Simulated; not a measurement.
Base system: WSe₂ (space group P6_3/mmc, No. 194; a = 3.230 Å, c = 12.411 Å; layered, stacked along the Cartesian z axis).

Calculations: plane-wave PAW DFT at the PBEsol-D3(BJ) level (unnamed code 420 eV), scalar-relativistic without spin-orbit coupling.

Before the change:

| Item | Value |
|---|---|
| Band gap | 0.67 eV |
| Width of the top valence band | 1.64 eV |
| Hole mass | 1.5 mₑ along c, 0.60 mₑ across (at Γ) |
| Valence-band top at Γ | 0.00, -0.78, -1.48 eV |

It is then changed as follows: every lattice vector is stretched by 3.00 %; the atoms relax in the strained cell.

What happens to the energy relative to the base, band gap, width of the top valence band, hole mass and valence-band top at Γ?

The energy goes up by 34 meV/atom; the band gap rises by 0.19 eV (0.67 eV → 0.86 eV); the width of the top valence band decreases by 0.031 eV, from 1.64 eV to 1.60 eV; the hole mass goes from 1.5 mₑ along c, 0.60 mₑ across (at Γ) to 1.5 mₑ along c, 0.61 mₑ across (at Γ); the valence-band top at Γ (three highest levels, from the VBM) becomes 0.00, -0.94, -1.08 eV (base: 0.00, -0.78, -1.48 eV).

Spin-orbit coupling, missing from the scalar runs, can matter with W. Effective masses come from finite differences of ±0.01 Å⁻¹. Whether these cells are dynamically stable was not tested.
